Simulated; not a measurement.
The reference is SnO (space group P4/nmm, No. 129; a = 3.767 Å, c = 4.557 Å; layered, stacked along the Cartesian z axis; relaxed with 0.1 eV smearing). Axes: x, y, z lie along a, b, c of the conventional cell.

Calculations: PBEsol-D3(BJ), spin-orbit coupling left out, earlier PAW set.

Strains are applied to the cell and any free atomic positions relax; under biaxial strain the out-of-plane vector relaxes too.

One change was made to it. Results:

```csv
quantity,base,after
"pressure (mean of the normal stresses, compression positive)",0.0 GPa,-0.5 GPa
band gap,zero,zero
```

**Question.** Name the change that was made.
(A) isotropic strain +0.27 %
(B) biaxial strain −1.13 %, plane normal [001], relaxed out of plane
(C) uniaxial strain ε_xx = +3.17 %

**Answer.** A, isotropic strain +0.27 %. For comparison, the pressure in the other runs: uniaxial strain ε_xx = +3.17 % gives -2.1 GPa; biaxial strain −1.13 %, plane normal [001], relaxed out of plane gives 1.4 GPa.

Stability against distortions was not tested. The final runs are not spin-polarised. The zero or small gap of SnO can change with the level of theory.
